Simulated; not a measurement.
## SnS2 (1×1) on HfS2 (1×1), started at parallel, no shift (HfS2 octahedral (1T); SnS2 octahedral (1T); facing atoms over hollows or bridges; layers strained to one cell)

Methods: PBE+D3(BJ) (plane waves to 420 eV, PAW); PBE (plane waves to 420 eV, PAW); r2SCAN (plane waves to 500 eV, PAW); PBE+D3(BJ) with spin-orbit coupling (plane waves to 420 eV, PAW); HSE06 (plane waves to 420 eV, PAW). Geometries and values that name no level are of the first. Values not marked SOC have no spin–orbit coupling. Its k-point mesh 9×9×1, Fermi–Dirac width 0.01 eV. HSE06 ran on meshes of its own (9×9×1); its edges and gaps are taken over the mesh and over extra points off it, mostly where PBE has its edges. A dipole correction is on.

The gap between facing atomic planes is 2.89 Å. The step of the vacuum level across the stack (top less bottom) comes out as +0.04 eV and the in-plane strain of SnS2 against the same sheet relaxed alone is -1.3 %. The interaction energy of the frozen layers comes out as -21.5 meV/Å² and the interaction energy without the D3 term at this geometry is +4.4 meV/Å². The interaction energy at r2SCAN, without a dispersion term, at this geometry is -1.7 meV/Å² and the r2SCAN gap over the mesh and listed points off it is 1.45 eV. The spacing and interaction energy when relaxed at plain PBE (a flat surface, so the spacing is loose) is 4.0 Å and -0.6 meV/Å² and the PBE gap over the mesh and listed points off it is 1.11 eV, indirect (lowest direct gap 1.69 eV). The valence and conduction edges under the vacuum level of the lower face is 6.36 and 5.25 eV, the HSE06 gap at the same geometry is 1.94 eV and the PBE+SOC gap at the same geometry is 1.05 eV. The valence and conduction offsets, upper less lower, from the shift of the potential inside the sheets is -0.29 and +0.04 eV. The pair of offsets from the separate layers' vacuum levels comes out as -0.32 and 0.00 eV.

```yaml
crystal:
  lattice:
    - [3.61773, 0.00000, 0.00000]
    - [-1.80887, 3.13305, 0.00000]
    - [0.00000, 0.00000, 26.96000]
  atoms:
    - { symbol: S, position: [0.66667, 0.33333, 0.33722] }
    - { symbol: Hf, position: [0.00000, 0.00000, 0.39119] }
    - { symbol: S, position: [0.33333, 0.66667, 0.44509] }
    - { symbol: S, position: [0.66667, 0.33333, 0.55217] }
    - { symbol: Sn, position: [0.00000, 0.00000, 0.60769] }
    - { symbol: S, position: [0.33333, 0.66667, 0.66331] }
```
